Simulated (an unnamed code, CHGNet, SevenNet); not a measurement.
**How the lattice constant a of HfGeSe (P4/nmm, No. 129, 6 atoms in the cell; start mp-7917) moves with the method**

No measured value is used here.

```csv
level (code),value (Å)
CHGNet 0.3.0,3.623
CHGNet-r²SCAN,3.580
SevenNet-0,3.721
LDA (unnamed code),3.642
PBE (unnamed code),3.727
PBEsol (unnamed code),3.673
r²SCAN (unnamed code),3.706
```

Density-functional levels without +SOC have no spin–orbit coupling. CHGNet 0.3.0, CHGNet-r²SCAN: the cell has another shape than the first-principles one, perhaps another minimum in the same group. CHGNet 0.3.0, CHGNet-r²SCAN, SevenNet-0, LDA, PBE, PBEsol, r²SCAN: the relaxation could not lower the start's symmetry, so the cell can be a saddle point above a distorted one. Cutoffs differ between the levels. The unnamed code's density-functional and Hartree–Fock values are scalar-relativistic unless marked +SOC, with PAW data made under PBE.

Machine-learned potentials (CHGNet 0.3.0, CHGNet-r²SCAN, SevenNet-0) are trained on DFT data: a solid inside that data is no test of them.

A start named mp-… is a Materials Project structure, which need not be a measured phase.

The unnamed code is a first-principles code.
